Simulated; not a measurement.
# KZnF3: energy against volume

KZnF3 (cubic perovskite, Pm-3m, 14.063 Å³/atom at rest, cube axes along x, y and z) under an equal strain ε along all three axes. PBE in a plane-wave DFT program (PAW, default set), 420 eV, 8×8×8 Γ-centred mesh, Fermi-Dirac smearing 0.05 eV; ions are relaxed within the symmetry of each cell.

Here V stands for volume and E for E less E0.

| volume (Å³/atom) | E less E0 (meV/atom) | pressure (GPa) |
|---|---|---|
| 13.317 | 9.65 | 4.34 |
| 13.563 | 4.20 | 2.77 |
| 13.811 | 1.06 | 1.33 |
| 14.063 | 0.00 | 0.01 |
| 14.318 | 0.95 | -1.20 |
| 14.575 | 3.80 | -2.29 |
| 14.836 | 8.32 | -3.30 |
| 15.367 | ? | ? |

### Question
Fit E against V with the third-order Birch-Murnaghan form, a cubic in V^(-2/3), and predict the withheld value at V = 15.367.

### Answer
With u = V^(-2/3) - 0.172, the rows have u = 0.005990, 0.003831, 0.001720, -0.000362, -0.002406, -0.004405, -0.006376. Least squares gives E = 0.043 + 177.8·u + 235012·u² + 520073·u³. Residuals (row less fit): -0.002, -0.003, 0.013, -0.009, -0.018, 0.024, -0.009; standard error 0.021 (degrees of freedom: 3). Its minimum lies at u = -0.000379, so V0 = (0.171621)^(-3/2) = 14.07. There d²E/du² = 468800 and d³E/du³ = 3120000, so B0 = (4/9) × 14.07^(-7/3) × 468800 × 0.160218 = 69.9 GPa (the last factor turns the table's units into GPa). At the withheld row, u = -0.010214, so E = 0.043 + 177.8 × (-0.010214) + 235012 × (-0.010214)² + 520073 × (-0.010214)³ = 22.191 meV/atom. The calculation gives 22.28 meV/atom, 0.089 meV/atom above the prediction (0.4 % of the range of E in the table). The row lies outside the fitted rows, so this is an extrapolation. From the scatter of the fitted rows alone, a prediction at this place has a standard error of 0.126 meV/atom, so the miss is 0.7 times that.

The primitive cell can neither tilt nor turn polar against its symmetry, as such crystals can under strain. Other structures, which can take over under pressure, weren't tried. Rows are the converged runs of the series near zero and its far end; series whose fitted rows scatter by over a few per cent of the range, as at a crossing or softening among them, aren't shown in this form.
